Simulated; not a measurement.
The parent structure is Li₂O₂ (space group P6_3/mmc, No. 194; a = 3.123 Å, c = 7.565 Å; with O–O pairs, as in a peroxide).

Levels (PAW): PBEsol (420 eV, scalar-relativistic without spin-orbit coupling); r2SCAN (500 eV, spin-orbit coupling left out).

The geometry is relaxed with PBEsol.

| Item | Result |
|---|---|
| PBEsol smallest direct gap | 2.21 eV |
| PBEsol lowest conduction level above the VBM at special points | Γ 2.20 eV; M 3.09 eV; L 3.37 eV; A 3.38 eV |
| PBEsol width of the top valence band | 1.33 eV |

Task: How does going to r2SCAN change the smallest direct gap, lowest conduction level above the VBM at special points and width of the top valence band?

Result: The smallest direct gap increases by 0.70 eV, from 2.21 eV to 2.91 eV; the lowest conduction level above the VBM at special points changes from Γ 2.20 eV; M 3.09 eV; L 3.37 eV; A 3.38 eV to Γ 2.90 eV; M 3.81 eV; L 4.14 eV; A 4.13 eV; the width of the top valence band hardly moves (1.33 eV against 1.32 eV).

Single points use the geometry relaxed with PBEsol. Stability against distortions was not tested.
